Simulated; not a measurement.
Starting structure for NH2 on the 1x1 (111) surface of rock-salt TiN (cut with top plane N), one in a 2x2 cell, started at the site 'hollow Ti'.

Host crystal: rock-salt TiN, a metal or without a clear band gap (PBE).

```yaml
crystal:
  lattice:
    - [6.00603, 0.00000, 0.00000]
    - [-3.00301, 5.20137, 0.00000]
    - [0.00000, 0.00000, 26.50000]
  atoms:
    - { symbol: N, position: [0.33333, 0.16667, 0.37010] }
    - { symbol: N, position: [0.33333, 0.66667, 0.37010] }
    - { symbol: N, position: [0.83333, 0.16667, 0.37010] }
    - { symbol: N, position: [0.83333, 0.66667, 0.37010] }
    - { symbol: Ti, position: [0.16667, 0.33333, 0.39923] }
    - { symbol: Ti, position: [0.16667, 0.83333, 0.39923] }
    - { symbol: Ti, position: [0.66667, 0.33333, 0.39923] }
    - { symbol: Ti, position: [0.66667, 0.83333, 0.39923] }
    - { symbol: N, position: [0.00000, 0.00000, 0.45713] }
    - { symbol: N, position: [0.00000, 0.50000, 0.45713] }
    - { symbol: N, position: [0.50000, 0.00000, 0.45713] }
    - { symbol: N, position: [0.50000, 0.50000, 0.45713] }
    - { symbol: Ti, position: [0.33333, 0.16667, 0.50000] }
    - { symbol: Ti, position: [0.33333, 0.66667, 0.50000] }
    - { symbol: Ti, position: [0.83333, 0.16667, 0.50000] }
    - { symbol: Ti, position: [0.83333, 0.66667, 0.50000] }
    - { symbol: N, position: [0.16667, 0.33333, 0.54287] }
    - { symbol: N, position: [0.16667, 0.83333, 0.54287] }
    - { symbol: N, position: [0.66667, 0.33333, 0.54287] }
    - { symbol: N, position: [0.66667, 0.83333, 0.54287] }
    - { symbol: Ti, position: [0.00000, 0.00000, 0.60077] }
    - { symbol: Ti, position: [0.00000, 0.50000, 0.60077] }
    - { symbol: Ti, position: [0.50000, 0.00000, 0.60077] }
    - { symbol: Ti, position: [0.50000, 0.50000, 0.60077] }
    - { symbol: N, position: [0.33333, 0.16667, 0.62990] }
    - { symbol: N, position: [0.33333, 0.66667, 0.62990] }
    - { symbol: N, position: [0.83333, 0.16667, 0.62990] }
    - { symbol: N, position: [0.83333, 0.66667, 0.62990] }
    - { symbol: N, position: [0.08333, 0.41667, 0.68273] }
    - { symbol: H, position: [0.21986, 0.41667, 0.70461] }
    - { symbol: H, position: [0.94680, 0.41667, 0.70461] }
```

The numbers are results of PBE (plane waves to 420 eV, PAW), not measurements.

Slab: 31 atoms, 6.9 Å thick at the start under the adsorbate (thin: gaps and levels are the slab's own); k 5x5x1, smearing 0.1 eV, dipole-corrected; 12 atoms held, the rest relaxed; no symmetry held; no spin, no spin-orbit, no U, no dispersion correction. Held atoms (counted from 1): 1, 2, 3, 4, 5, 6, 7, 8, 9, 10, 11, 12.

**Question.** Which atoms move most when this structure relaxes, how far, and what energy is gained?

**Answer.** the energy falls by 3.36 eV. At the end it is bonded to N + Ti. In PBE it is, or lies within 0.03 eV of, the lowest of the starts that converged. Moves over a fifth of the largest (Å, atoms counted from 1):

```csv
atom,Δx,Δy,Δz
H31,-0.80,-0.60,-0.21
N29,-0.75,-0.58,-0.17
H30,-0.70,-0.60,-0.21
```

Path of the relaxation:

| step | E − E_final (eV) | largest force component (eV/Å) |
|---|---|---|
| 1 | 3.360 | 1.445 |
| 3 | 2.355 | 1.818 |
| 5 | 1.688 | 1.634 |
| 7 | 0.286 | 1.705 |
| 8 | 0.131 | 2.249 |
| 10 | 0.011 | 0.312 |
| 12 | 0.003 | 0.159 |
| 14 | 0.000 | 0.018 |
